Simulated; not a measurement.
**Species added to surfaces of TiN (rock salt): r2SCAN from PBE**

Each row is the energy of the covered slab less the clean slab and the source of the species. Values in eV. Rows that turn metallic or change their spin order or moment between the two levels are left out.

Plane-wave PAW calculations with the program, its default PAW set, cutoff 420 eV, 500 eV for r2SCAN. The structures are at rest with PBE, within the held lattices; other levels are single points on them. Neutral cells; Fermi-Dirac smearing of at most 0.10 eV in the solids, energies taken to zero width. The lattices are those relaxed with PBE, so at other levels the solids can be strained, which adds to the spread. A dispersion term (D3(BJ), or D4 for r2SCAN) was computed beside these levels and is taken off wherever the name lacks it. Nuclei at rest; no vibrational terms. The d electrons get no Hubbard U. No search over spin orders was made beyond those shown. Values are for these cell sizes. TiN(111) is polar and can end in Ti or in N, which bind O very differently; row 6 is for one termination, not named here, and doesn't show how O binds to a Ti-ended face in general.
- A cell is symmetric and got no random move, so less symmetric positions weren't tried (all rows).
- A relaxation starts from a structure prepared with the learned potential CHGNet (row 1; row 2; row 3; row 4; row 6; row 7; row 8).
- A relaxation runs on a coarser mesh than the energies (row 1; row 2; row 3; row 4; row 6; row 7; row 8).

```csv
system,spin state with PBE,PBE,r2SCAN
"1. Al on TiN(100), 81 Å² cell of 18 atoms a plane, bound to 1 N, above the top plane (from Al)",no moments,1.11,1.11
"2. Cu on TiN(100), 81 Å² cell of 18 atoms a plane, bound to 1 N, above the top plane (from Cu)",no moments,2.11,2.32
"3. Ag on TiN(100), 81 Å² cell of 18 atoms a plane, bound to 1 N and 4 Ti, above the top plane (from Ag)",no moments,1.63,1.85
"4. H on TiN(100), 72 Å² cell of 16 atoms a plane, bound to 1 N, above the top plane (from H2)",no moments,0.61,0.71
"5. N on TiN(100), 9 Å² cell of 2 atoms a plane, bound to 1 N, above the top plane (from N2)",no moments,1.78,1.65
"6. 2 O on TiN(111), 31 Å² cell of 4 atoms a plane, bound to 1 Ti, above the top plane (from O2)",solids without spin,3.07,3.75
"7. N on TiN(100), 36 Å² cell of 8 atoms a plane, bound to 1 Ti, above the top plane (from N2)",TiN(100) slab with N added or displaced: net moment 0.2 μB a cell,2.23,2.02
"8. N on TiN(100), 36 Å² cell of 8 atoms a plane, bound to 1 N, above the top plane (from N2)",no moments,1.42,___
```

Task: Use a least-squares line through the complete rows, the r2SCAN value on the PBE value, to estimate the missing value.

Result: With x = the PBE value and y = the r2SCAN value, the seven complete rows give Σx = 12.54, Σy = 13.41, Σx² = 26.2794, Σxy = 28.5300. The slope is b = (nΣxy − ΣxΣy)/(nΣx² − (Σx)²) = 1.181 and the intercept a = (Σy − bΣx)/n = -0.200 eV. The fitted rows themselves scatter about the line by 0.24 eV (root mean square; median size 0.19), most for row 7 (-0.41). For row 8, x = 1.42 gives y = -0.200 + (1.181) × (1.42) = 1.48 eV. The run itself gives 1.32 eV, so the line misses by 0.16 eV.
